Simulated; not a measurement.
# CsPbCl3 under a change: biaxial strain +2.40 %, plane normal [001], relaxed out of plane

Start from CsPbCl₃ in the cubic perovskite structure (space group Pm-3m, No. 221; a = 5.7356 Å). Axes: x, y, z lie along the cube axes.

The change: tensile biaxial strain of 2.40 % in the plane normal to [001], as in epitaxy on a mismatched substrate; the out-of-plane cell vector and the atoms relax.

All numbers come from DFT with PBE, PAW potentials and a 420 eV plane-wave cutoff, scalar-relativistic without spin-orbit coupling. Γ-centred 6×6×6 mesh, Fermi–Dirac width 0.05 eV.

- Volume per atom: 39.27 Å³ (base 37.74 Å³)
- Space group: P4/mmm (No. 123) (base Pm-3m (No. 221))
- Energy relative to the base (free energy F): +6.8 meV/atom
- Pressure (mean of the normal stresses, compression positive): -0.75 GPa (base 0.00 GPa)
- Band gap: 2.27 eV (base 2.21 eV)
- Gap character: direct at A
- Out-of-plane strain: -0.75 %
- Ratio −ε⊥/ε∥: 0.31
- Mean in-plane stress (compression positive): -1.1 GPa

Final structure (turned so that z lies along the plane normal):

```xyz
5
Lattice="5.8733 0.0000 0.0000 0.0000 5.8733 0.0000 0.0000 0.0000 5.6924" Properties=species:S:1:pos:R:3 pbc="T T T"
Cs     0.0000     0.0000     0.0000
Pb     2.9366     2.9366     2.8462
Cl     2.9366     0.0000     2.8462
Cl     0.0000     2.9366     2.8462
Cl     2.9366     2.9366     0.0000
```

Spin-orbit coupling, missing from the scalar runs, can matter with Pb. No phonon test of stability was made. Many cubic perovskites are stable only at high temperature; tilts and polar distortions were not tested. This is not the structure that CsPbCl3 has at room temperature and ambient pressure. Labels are those of the standard path for the cell's own space group.
